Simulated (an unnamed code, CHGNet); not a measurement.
## Formation enthalpy of antifluorite Li₂S: levels of theory against measurement

Reference value: -1.52 eV/atom (measured, 298 K, not corrected to a static lattice, sources range from -1.544 to -1.520; as tabulated in Zhang et al. (2018), doi:10.1038/s41524-018-0065-z).

Problem. Which of these levels comes closest to the reference?
(A) PBE-D3(BJ) (unnamed code)
(B) CHGNet-r²SCAN (CHGNet)
(C) PBE (unnamed code)
(D) PBEsol (unnamed code)

Solution. B, CHGNet-r²SCAN (CHGNet)

```tsv
level (code)	value (eV/atom)	difference (eV/atom)
CHGNet-r²SCAN (CHGNet)	-1.497	+0.023
PBE (unnamed code)	-1.358	+0.162
PBEsol (unnamed code)	-1.358	+0.162
PBE-D3(BJ) (unnamed code)	-1.446	+0.074
```

Closest of these to the reference: CHGNet-r²SCAN (+0.023 eV/atom). Farthest off: PBE (+0.162 eV/atom), PBEsol (+0.162 eV/atom). Within 0.3 eV/atom: CHGNet-r²SCAN, PBE, PBEsol, PBE-D3(BJ).

The measured value isn't corrected to a static lattice, so vibrations enter the comparison.  Each level is taken at its own relaxed cell. The unnamed code's density-functional and Hartree–Fock values are scalar-relativistic unless marked +SOC, with PAW data made under PBE.

Machine-learned potentials (CHGNet-r²SCAN) are trained on DFT data, which may include these solids.

Differences are worked out from the printed values.
